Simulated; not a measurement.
Consider WO3 (space group P6/mmm, No. 191; a = 7.390 Å, c = 3.800 Å).

Structures relaxed with PBEsol (PAW; 420 eV plane waves; without spin-orbit coupling), earlier PAW set.

Base:

Simulated powder pattern, Mo Kα, λ = 0.71073 Å (kinematic, ideal powder, no thermal factors, no anomalous dispersion; the 8 strongest lines at most, above 2 %, up to 2θ = 40°):

```csv
2θ (°),I/Imax (%),hkl
6.37,74,(100)
10.73,58,(001)
12.75,100,(200)
16.70,70,(201)
22.18,29,(220)
24.70,32,(221)
25.13,35,(202)
27.89,24,(401)
```

Perturbation: Cr takes the place of W on all its sites; the structure is relaxed again.

Task: How do the reflections move or split?

Result: 
Simulated powder pattern, Mo Kα, λ = 0.71073 Å (kinematic, ideal powder, no thermal factors, no anomalous dispersion; the 8 strongest lines at most, above 2 %, up to 2θ = 40°):

```json
[
 {"2θ (°)": "6.77", "d (Å)": "6.017", "I/Imax (%)": "100", "hkl": "(100)"},
 {"2θ (°)": "11.42", "d (Å)": "3.572", "I/Imax (%)": "56", "hkl": "(001)"},
 {"2θ (°)": "11.74", "d (Å)": "3.474", "I/Imax (%)": "22", "hkl": "(110)"},
 {"2θ (°)": "13.57", "d (Å)": "3.008", "I/Imax (%)": "71", "hkl": "(200)"},
 {"2θ (°)": "22.96", "d (Å)": "1.786", "I/Imax (%)": "15", "hkl": "(002)"},
 {"2θ (°)": "23.61", "d (Å)": "1.737", "I/Imax (%)": "23", "hkl": "(220)"},
 {"2θ (°)": "26.76", "d (Å)": "1.536", "I/Imax (%)": "18", "hkl": "(202)"},
 {"2θ (°)": "27.33", "d (Å)": "1.504", "I/Imax (%)": "16", "hkl": "(400)"}
]
```

The indices refer to each structure's own conventional cell; one index is shown for lines that coincide.

No phonon test of stability was made. As relaxed here, CrO3 is a hypothetical phase, not in the database extracts checked. Seeded moments were not kept for W → Cr. No Hubbard U is applied and the magnetic state is the run's own (CrO3 non-magnetic); other magnetic orders, which need larger cells, were not tried and can change the gap. All final runs are without spin polarisation.
